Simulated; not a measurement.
Consider HgSe in the zinc blende structure (space group F-43m, No. 216; a = 6.2600 Å). Axes: x, y, z lie along the cube axes.

Method: PBE/PAW, no spin-orbit coupling.

Strains are applied to the cell and any free atomic positions relax; under biaxial strain the out-of-plane vector relaxes too.

One change was made to it. Results:

The shortest interatomic distance decreases by 0.004 Å, from 2.711 Å to 2.707 Å; the energy hardly moves; the pressure (mean of the normal stresses, compression positive) stays essentially unchanged (0.0 GPa against 0.1 GPa).

Q: What was done to the base?
A. isotropic strain +2.47 %
B. uniaxial strain ε_zz = +3.72 %
C. biaxial strain −0.24 %, plane normal [111], relaxed out of plane
D. biaxial strain −3.14 %, plane normal [001], relaxed out of plane

A: C, biaxial strain −0.24 %, plane normal [111], relaxed out of plane. For comparison, the energy relative to the base in the other runs: biaxial strain −3.14 %, plane normal [001], relaxed out of plane gives +7.2 meV/atom; uniaxial strain ε_zz = +3.72 % gives +6.7 meV/atom; isotropic strain +2.47 % gives +20 meV/atom.

No phonon test of stability was made. All final runs are without spin polarisation.
